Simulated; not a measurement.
Take MgSe in the rock salt structure (space group Fm-3m, No. 225; a = 5.508 Å) as the base. Axes: x, y, z lie along the cube axes.

The values are results of PBE (PAW, scalar-relativistic without spin-orbit coupling), not measurements.

Strains are applied to the cell and any free atomic positions relax.

One change was made to it. Results:

| quantity | base | after |
|---|---|---|
| band gap | 1.77 eV | 1.54 eV |
| valence-band top at Γ (three highest levels, from the VBM) | 0.00, 0.00, 0.00 eV | 0.00, -0.20, -0.37 eV |

Task: Which of these changes matches the shifts?
(A) tensor shear ε_xy = +0.29 %
(B) tensor shear ε_xy = +0.86 %
(C) tensor shear ε_xy = +0.57 %
(D) tensor shear ε_xy = +2.00 %
(E) tensor shear ε_xy = +1.14 %

Result: D, tensor shear ε_xy = +2.00 %. For comparison, the band gap in the other runs: tensor shear ε_xy = +0.29 % gives 1.74 eV; tensor shear ε_xy = +0.57 % gives 1.72 eV; tensor shear ε_xy = +0.86 % gives 1.68 eV; tensor shear ε_xy = +1.14 % gives 1.65 eV.

Whether these cells are dynamically stable was not tested.
